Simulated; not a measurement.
An input for MoP (WC type start, 48-atom cell) (held in this type by symmetry, stable or not):

Input:
```yaml
crystal:
  lattice:
    - [-1.6173799, 8.4041526, 3.18228]
    - [-8.0868996, -2.8013842, 3.18228]
    - [0.0, 0.0, 9.54684]
  atoms:
    - { symbol: Mo, position: [0.25, 0.75, 0.0] }
    - { symbol: Mo, position: [0.25, 0.75, 0.3333333] }
    - { symbol: Mo, position: [0.25, 0.75, 0.6666667] }
    - { symbol: Mo, position: [0.625, 0.875, 0.1666667] }
    - { symbol: Mo, position: [0.625, 0.875, 0.5] }
    - { symbol: Mo, position: [0.625, 0.875, 0.8333333] }
    - { symbol: Mo, position: [0.125, 0.375, 0.1666667] }
    - { symbol: Mo, position: [0.125, 0.375, 0.5] }
    - { symbol: Mo, position: [0.125, 0.375, 0.8333333] }
    - { symbol: Mo, position: [0.5, 0.5, 0.0] }
    - { symbol: Mo, position: [0.5, 0.5, 0.3333333] }
    - { symbol: Mo, position: [0.5, 0.5, 0.6666667] }
    - { symbol: Mo, position: [0.875, 0.625, 0.1666667] }
    - { symbol: Mo, position: [0.875, 0.625, 0.5] }
    - { symbol: Mo, position: [0.875, 0.625, 0.8333333] }
    - { symbol: Mo, position: [0.0, 0.0, 0.0] }
    - { symbol: Mo, position: [0.0, 0.0, 0.3333333] }
    - { symbol: Mo, position: [0.0, 0.0, 0.6666667] }
    - { symbol: Mo, position: [0.375, 0.125, 0.1666667] }
    - { symbol: Mo, position: [0.375, 0.125, 0.5] }
    - { symbol: Mo, position: [0.375, 0.125, 0.8333333] }
    - { symbol: Mo, position: [0.75, 0.25, 0.0] }
    - { symbol: Mo, position: [0.75, 0.25, 0.3333333] }
    - { symbol: Mo, position: [0.75, 0.25, 0.6666667] }
    - { symbol: P, position: [0.2916667, 0.5416667, 0.2222222] }
    - { symbol: P, position: [0.2916667, 0.5416667, 0.5555556] }
    - { symbol: P, position: [0.2916667, 0.5416667, 0.8888889] }
    - { symbol: P, position: [0.6666667, 0.6666667, 0.3888889] }
    - { symbol: P, position: [0.6666667, 0.6666667, 0.7222222] }
    - { symbol: P, position: [0.6666667, 0.6666667, 0.0555556] }
    - { symbol: P, position: [0.1666667, 0.1666667, 0.3888889] }
    - { symbol: P, position: [0.1666667, 0.1666667, 0.7222222] }
    - { symbol: P, position: [0.1666667, 0.1666667, 0.0555556] }
    - { symbol: P, position: [0.5416667, 0.2916667, 0.2222222] }
    - { symbol: P, position: [0.5416667, 0.2916667, 0.5555556] }
    - { symbol: P, position: [0.5416667, 0.2916667, 0.8888889] }
    - { symbol: P, position: [0.9166667, 0.4166667, 0.3888889] }
    - { symbol: P, position: [0.9166667, 0.4166667, 0.7222222] }
    - { symbol: P, position: [0.9166667, 0.4166667, 0.0555556] }
    - { symbol: P, position: [0.0416667, 0.7916667, 0.2222222] }
    - { symbol: P, position: [0.0416667, 0.7916667, 0.5555556] }
    - { symbol: P, position: [0.0416667, 0.7916667, 0.8888889] }
    - { symbol: P, position: [0.4166667, 0.9166667, 0.3888889] }
    - { symbol: P, position: [0.4166667, 0.9166667, 0.7222222] }
    - { symbol: P, position: [0.4166667, 0.9166667, 0.0555556] }
    - { symbol: P, position: [0.7916667, 0.0416667, 0.2222222] }
    - { symbol: P, position: [0.7916667, 0.0416667, 0.5555556] }
    - { symbol: P, position: [0.7916667, 0.0416667, 0.8888889] }
basis:
  ecutwfc: 420
  ecutrho_ratio: 4
  xc_grid: 2
kpoints:
  mp_grid: { grid: [4, 4, 4] }
hamiltonian:
  xc: pbe
  dispersion: none
  pseudopotentials: { kind: paw }
scf:
  n_extra_bands: 56
  occupations: { method: fermi_dirac, width: 0.05 }
output:
  forces: true
  stress: true
relax:
  f_tol: 0.03
  max_steps: 90
  cell: { stress_tol: 0.15 }
```

Calculation: PBE (plane waves to 420 eV, PAW). Spin–orbit coupling is left out; the runs are not spin-polarised. Its k-point mesh 4×4×4, Fermi–Dirac width 0.05 eV.

Write the closing report of this run, without the band table and long remarks, to eight decimals at most.


```
SCF converged after 7 iterations
Free energy (F): -137113.650359 eV
Harris-Foulkes:  -137113.650359 eV  (|F-HF|=5.82e-11)
Internal energy: -137113.469652 eV  (E = F + TS)
E sigma→0 (E₀):  -137113.560005 eV
Entropy (-TS):   -0.180707 eV (-3.765 meV/atom)
Fermi energy:    16.972256 eV
--- Per-component energies (eV) ---
  E_band       = -1611.708223
  E_kinetic    = 12398.661521
  E_local      = -24847.295662  (includes V_loc(G=0)·N_el)
  E_nonlocal   = 4229.597669
  E_hartree    = 8637.491339
  E_xc         = -5933.607374
  E_vxc        = -7028.566023  (∫ρ·V_xc dr)
  E_paw        = -90498.642286  (= ΣΔE_a)
  E_vpaw       = -3639.089666  (= ΣTr[D̂ρ^β])
  E_aug_tail   = 0.001275  (compensation charges beyond the density's cutoff)
  E_ewald      = -41099.676135
  E_smearing   = -0.180707  (= −TS)
  E_closure    = 0.000000  (closes the sum)
  Σ components = -137113.650359   (vs F -137113.650359, Δ=0.00e0)
--- Forces (eV/Å), atoms counted from 1 ---
  atom   1  Mo     0.00051998    -0.00030021     0.00018523
  atom   2  Mo     0.00051998    -0.00030021     0.00018523
  atom   3  Mo     0.00051998    -0.00030021     0.00018523
  atom   4  Mo     0.00051998    -0.00030021     0.00018523
  atom   5  Mo     0.00051998    -0.00030021     0.00018523
  atom   6  Mo     0.00051998    -0.00030021     0.00018523
  atom   7  Mo     0.00051998    -0.00030021     0.00018523
  atom   8  Mo     0.00051998    -0.00030021     0.00018523
  atom   9  Mo     0.00051998    -0.00030021     0.00018523
  atom  10  Mo     0.00051998    -0.00030021     0.00018523
  atom  11  Mo     0.00051998    -0.00030021     0.00018523
  atom  12  Mo     0.00051998    -0.00030021     0.00018523
  atom  13  Mo     0.00051998    -0.00030021     0.00018523
  atom  14  Mo     0.00051998    -0.00030021     0.00018523
  atom  15  Mo     0.00051998    -0.00030021     0.00018523
  atom  16  Mo     0.00051998    -0.00030021     0.00018523
  atom  17  Mo     0.00051998    -0.00030021     0.00018523
  atom  18  Mo     0.00051998    -0.00030021     0.00018523
  atom  19  Mo     0.00051998    -0.00030021     0.00018523
  atom  20  Mo     0.00051998    -0.00030021     0.00018523
  atom  21  Mo     0.00051998    -0.00030021     0.00018523
  atom  22  Mo     0.00051998    -0.00030021     0.00018523
  atom  23  Mo     0.00051998    -0.00030021     0.00018523
  atom  24  Mo     0.00051998    -0.00030021     0.00018523
  atom  25  P     -0.00051999     0.00030022    -0.00018523
  atom  26  P     -0.00051999     0.00030022    -0.00018523
  atom  27  P     -0.00051999     0.00030022    -0.00018523
  atom  28  P     -0.00051999     0.00030022    -0.00018523
  atom  29  P     -0.00051999     0.00030022    -0.00018523
  atom  30  P     -0.00051999     0.00030022    -0.00018523
  atom  31  P     -0.00051999     0.00030022    -0.00018523
  atom  32  P     -0.00051999     0.00030022    -0.00018523
  atom  33  P     -0.00051999     0.00030022    -0.00018523
  atom  34  P     -0.00051999     0.00030022    -0.00018523
  atom  35  P     -0.00051999     0.00030022    -0.00018523
  atom  36  P     -0.00051999     0.00030022    -0.00018523
  atom  37  P     -0.00051999     0.00030022    -0.00018523
  atom  38  P     -0.00051999     0.00030022    -0.00018523
  atom  39  P     -0.00051999     0.00030022    -0.00018523
  atom  40  P     -0.00051999     0.00030022    -0.00018523
  atom  41  P     -0.00051999     0.00030022    -0.00018523
  atom  42  P     -0.00051999     0.00030022    -0.00018523
  atom  43  P     -0.00051999     0.00030022    -0.00018523
  atom  44  P     -0.00051999     0.00030022    -0.00018523
  atom  45  P     -0.00051999     0.00030022    -0.00018523
  atom  46  P     -0.00051999     0.00030022    -0.00018523
  atom  47  P     -0.00051999     0.00030022    -0.00018523
  atom  48  P     -0.00051999     0.00030022    -0.00018523
  max |Σ_I F_I| component: 2.82e-7 eV/Å
--- Stress (GPa, compression-positive) ---
       -0.084789       0.018398       0.001012
        0.018398      -0.063545      -0.000585
        0.001012      -0.000585       0.060852
  P = ⅓ Tr σ = -0.0292 GPa (-0.292 kbar)
--- Relaxed structure (3 steps of the walk, 3 accepted, 1 SCFs on fresh bases) ---
  F+E_penalty+E_count = -137113.65035886 eV   max|allowed force component| = 5.200e-4 eV/Å   (the final SCF, on the basis selected at the relaxed cell)
  cell:  # Å, volume = 697.8082 Å³
    - [-1.62080667, 8.42473088, 3.19279655]
    - [-8.10643431, -2.80870567, 3.19279655]
    - [0.00026676, -0.00015402, 9.57893197]
  atoms:
    - { symbol: Mo, position: [0.25000163, 0.75000163, 9.71697168e-7] }
    - { symbol: Mo, position: [0.25000163, 0.75000163, 0.33333431] }
    - { symbol: Mo, position: [0.25000163, 0.75000163, 0.66666764] }
    - { symbol: Mo, position: [0.62500163, 0.87500163, 0.16666764] }
    - { symbol: Mo, position: [0.62500163, 0.87500163, 0.50000097] }
    - { symbol: Mo, position: [0.62500163, 0.87500163, 0.83333431] }
    - { symbol: Mo, position: [0.12500163, 0.37500163, 0.16666764] }
    - { symbol: Mo, position: [0.12500163, 0.37500163, 0.50000097] }
    - { symbol: Mo, position: [0.12500163, 0.37500163, 0.83333431] }
    - { symbol: Mo, position: [0.50000163, 0.50000163, 9.71697168e-7] }
    - { symbol: Mo, position: [0.50000163, 0.50000163, 0.33333431] }
    - { symbol: Mo, position: [0.50000163, 0.50000163, 0.66666764] }
    - { symbol: Mo, position: [0.87500163, 0.62500163, 0.16666764] }
    - { symbol: Mo, position: [0.87500163, 0.62500163, 0.50000097] }
    - { symbol: Mo, position: [0.87500163, 0.62500163, 0.83333431] }
    - { symbol: Mo, position: [1.63424096e-6, 1.63424096e-6, 9.71697168e-7] }
    - { symbol: Mo, position: [1.63424096e-6, 1.63424096e-6, 0.33333431] }
    - { symbol: Mo, position: [1.63424096e-6, 1.63424096e-6, 0.66666764] }
    - { symbol: Mo, position: [0.37500163, 0.12500163, 0.16666764] }
    - { symbol: Mo, position: [0.37500163, 0.12500163, 0.50000097] }
    - { symbol: Mo, position: [0.37500163, 0.12500163, 0.83333431] }
    - { symbol: Mo, position: [0.75000163, 0.25000163, 9.71697168e-7] }
    - { symbol: Mo, position: [0.75000163, 0.25000163, 0.33333431] }
    - { symbol: Mo, position: [0.75000163, 0.25000163, 0.66666764] }
    - { symbol: P, position: [0.29166507, 0.54166507, 0.22222126] }
    - { symbol: P, position: [0.29166507, 0.54166507, 0.55555459] }
    - { symbol: P, position: [0.29166507, 0.54166507, 0.88888793] }
    - { symbol: P, position: [0.66666507, 0.66666507, 0.38888793] }
    - { symbol: P, position: [0.66666507, 0.66666507, 0.72222126] }
    - { symbol: P, position: [0.66666507, 0.66666507, 0.05555459] }
    - { symbol: P, position: [0.16666507, 0.16666507, 0.38888793] }
    - { symbol: P, position: [0.16666507, 0.16666507, 0.72222126] }
    - { symbol: P, position: [0.16666507, 0.16666507, 0.05555459] }
    - { symbol: P, position: [0.54166507, 0.29166507, 0.22222126] }
    - { symbol: P, position: [0.54166507, 0.29166507, 0.55555459] }
    - { symbol: P, position: [0.54166507, 0.29166507, 0.88888793] }
    - { symbol: P, position: [0.91666507, 0.41666507, 0.38888793] }
    - { symbol: P, position: [0.91666507, 0.41666507, 0.72222126] }
    - { symbol: P, position: [0.91666507, 0.41666507, 0.05555459] }
    - { symbol: P, position: [0.04166507, 0.79166507, 0.22222126] }
    - { symbol: P, position: [0.04166507, 0.79166507, 0.55555459] }
    - { symbol: P, position: [0.04166507, 0.79166507, 0.88888793] }
    - { symbol: P, position: [0.41666507, 0.91666507, 0.38888793] }
    - { symbol: P, position: [0.41666507, 0.91666507, 0.72222126] }
    - { symbol: P, position: [0.41666507, 0.91666507, 0.05555459] }
    - { symbol: P, position: [0.79166507, 0.04166507, 0.22222126] }
    - { symbol: P, position: [0.79166507, 0.04166507, 0.55555459] }
    - { symbol: P, position: [0.79166507, 0.04166507, 0.88888793] }
```

Cost: very roughly 27 core-minutes.
